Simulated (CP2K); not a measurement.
Input and output of a self-consistent single point for W₂C (P-3m1, 3 atoms in the cell) (CP2K)

Method of the run: PBE, GPW, DZVP-MOLOPT-SR-GTH basis, GTH-PBE potentials (GTH_POTENTIALS) (CP2K).

This input was run:

```
&GLOBAL
  PROJECT calc
  RUN_TYPE ENERGY_FORCE
  PRINT_LEVEL LOW
&END GLOBAL
&FORCE_EVAL
  METHOD Quickstep
  STRESS_TENSOR ANALYTICAL
  &DFT
    BASIS_SET_FILE_NAME BASIS_MOLOPT
    POTENTIAL_FILE_NAME GTH_POTENTIALS
    &QS
      METHOD GPW
      EPS_DEFAULT 1E-10
    &END QS
    &MGRID
      CUTOFF 500
      REL_CUTOFF 40
      NGRIDS 5
    &END MGRID
    &SCF
      SCF_GUESS ATOMIC
      EPS_SCF 1E-7
      MAX_SCF 100
      ADDED_MOS 6
      &DIAGONALIZATION
        ALGORITHM STANDARD
      &END DIAGONALIZATION
      &MIXING
        METHOD BROYDEN_MIXING
        ALPHA 0.2
        NBUFFER 8
        BETA 1.5
      &END MIXING
      &SMEAR ON
        METHOD FERMI_DIRAC
        ELECTRONIC_TEMPERATURE [K] 1160.45
      &END SMEAR
    &END SCF
    &KPOINTS
      SCHEME MONKHORST-PACK 12 12 7
      GAMMA_CENTERED T
    &END KPOINTS
    &XC
      &XC_FUNCTIONAL PBE
      &END XC_FUNCTIONAL
    &END XC
    &PRINT
      &MO
        EIGENVALUES T
        OCCUPATION_NUMBERS T
        NDIGITS 8
        FILENAME mo
        &EACH
          QS_SCF 0
        &END EACH
        ADD_LAST NUMERIC
      &END MO
      &MULLIKEN OFF
      &END MULLIKEN
    &END PRINT
  &END DFT
  &SUBSYS
    &CELL
      A 3.09829400 0.00000000 0.00000000
      B -1.54914700 2.68320100 0.00000000
      C 0.00000000 0.00000000 4.72147200
      PERIODIC XYZ
    &END CELL
    &COORD
      SCALED
      W        0.33333300     0.66666700     0.74633000
      W        0.66666700     0.33333300     0.25367000
      C        0.00000000     0.00000000     0.00000000
    &END COORD
    &KIND W
      BASIS_SET DZVP-MOLOPT-SR-GTH
      POTENTIAL GTH-PBE-q14
    &END KIND
    &KIND C
      BASIS_SET DZVP-MOLOPT-SR-GTH
      POTENTIAL GTH-PBE-q4
    &END KIND
  &END SUBSYS
  &PRINT
    &FORCES ON
    &END FORCES
    &STRESS_TENSOR ON
    &END STRESS_TENSOR
  &END PRINT
&END FORCE_EVAL
```

Output, abridged:

```
 GLOBAL| Method name                                                        CP2K
 GLOBAL| Project name                                                       calc
 GLOBAL| Run type                                                   ENERGY_FORCE

 TOTAL NUMBERS AND MAXIMUM NUMBERS

  Total number of            - Atomic kinds:                                   2
                             - Atoms:                                          3
                             - Shell sets:                                     3
                             - Shells:                                        21
                             - Primitive Cartesian functions:                 17
                             - Cartesian basis functions:                     76
                             - Spherical basis functions:                     65

  Maximum angular momentum of- Orbital basis functions:                        3
                             - Local part of the GTH pseudopotential:          2
                             - Non-local part of the GTH pseudopotential:      4

 SCF PARAMETERS         Density guess:                                    ATOMIC
                        max_scf:                                             100
                        max_diis:                                              4
                        eps_scf:                                        1.00E-07
                        eps_diis:                                       1.00E-01
                        eps_eigval:                                     1.00E-05
                        level_shift [a.u.]:                             0.000000
                        added MOs                                         6    0
                        Mixing method:                            BROYDEN_MIXING
                                                charge density mixing in g-space
                        Smear method:                                FERMI_DIRAC
                        Electronic temperature [K]:                       1160.5
                        Electronic temperature [a.u.]:                  3.67E-03
                        Accuracy threshold:                             1.00E-10
                        No outer SCF

 Extrapolation method: initial_guess

 Number of electrons:                                                         32
 Number of occupied orbitals:                                                 16
 Number of molecular orbitals:                                                22

 Number of orbital functions:                                                 65
 Number of independent orbital functions:                                     65

 SCF WAVEFUNCTION OPTIMIZATION

  Step     Update method      Time    Convergence         Total energy    Change
     1 NoMix/Diag. 0.20E+00      -     1.12134187      -143.0411609818 -1.43E+02
     2 Broy./Diag. 0.20E+00      -     0.03947906      -143.3860113298 -3.45E-01
     3 Broy./Diag. 0.20E+00      -     0.10368969      -142.9373848674  4.49E-01
     4 Broy./Diag. 0.20E+00      -     0.00878726      -142.4484502620  4.89E-01
     5 Broy./Diag. 0.20E+00      -     0.00761762      -142.2423100080  2.06E-01
     6 Broy./Diag. 0.20E+00      -     0.00065084      -142.1733051683  6.90E-02
     7 Broy./Diag. 0.20E+00      -     0.00129667      -142.1888670190 -1.56E-02
   [... 4 lines left out ...]
    12 Broy./Diag. 0.20E+00      -     0.00000184      -142.1906117456  9.81E-05
    13 Broy./Diag. 0.20E+00      -     0.00000538      -142.1906687461 -5.70E-05
    14 Broy./Diag. 0.20E+00      -     0.00000018      -142.1906868185 -1.81E-05
    15 Broy./Diag. 0.20E+00      -     0.00000046      -142.1906886746 -1.86E-06
    16 Broy./Diag. 0.20E+00      -     0.00000005      -142.1906877265  9.48E-07

  *** SCF run converged in    16 steps ***

  Electronic density on regular grids:        -31.9999999999        0.0000000001
  Core density on regular grids:               31.9999999970       -0.0000000030
  Total charge density on r-space grids:       -0.0000000029
  Total charge density g-space grids:          -0.0000000029

  Overlap energy of the core charge distribution:               0.00000001438029
  Self energy of the core charge distribution:               -218.11493084409901
  Core Hamiltonian energy:                                     48.22460221221878
  Hartree energy:                                              44.84870810010943
  Exchange-correlation energy:                                -17.14722366937893
  Electronic entropic energy:                                  -0.00184353978562
  Fermi energy:                                                 0.55785092917425

  Total energy:                                              -142.19068772651914
  Total energy (extrapolated to T->0):                       -142.18976595662633

 ENERGY| Total FORCE_EVAL ( QS ) energy [hartree]           -142.190686587517348

 FORCES| Atomic forces [hartree/bohr]
 FORCES|   Atom     x               y               z               |f|
 FORCES|      1 -7.31561517E-06  4.20995196E-06  7.66880647E-03   7.66881111E-03
 FORCES|      2  7.31561579E-06 -4.20784615E-06 -7.66880190E-03   7.66880654E-03
 FORCES|      3 -4.40970352E-14 -2.10513641E-09 -4.56387798E-09   5.02599060E-09
 FORCES| Sum     5.71712683E-13  6.79335843E-13  1.21992682E-12
 FORCES| Total atomic force                                       1.50883200E-12

 STRESS| Analytical stress tensor [bar]
 STRESS|                        x                   y                   z
 STRESS|      x       -1.32280361909E+05  -9.52530320333E+00  -9.07520243597E-01
 STRESS|      y       -9.52530320333E+00  -1.32291044261E+05   5.07416659103E-01
 STRESS|      z       -9.07520243597E-01   5.07416659103E-01  -1.32400457545E+05
 STRESS| 1/3 Trace                                            -1.32323954572E+05
```

The run converged in 16 iterations.

The starting cell comes from a database of computed structures (which also holds hypothetical and non-ambient phases and stackings), without a prior relaxation at this level. Its lattice was rescaled by a random factor within 2.5 % of one. Spin polarisation is off. Values carry the incompleteness of an atom-centred basis. With a pressure of about -13 GPa the cell is away from its equilibrium volume at this level.

Cost on one core of a shared machine: roughly 5 min.
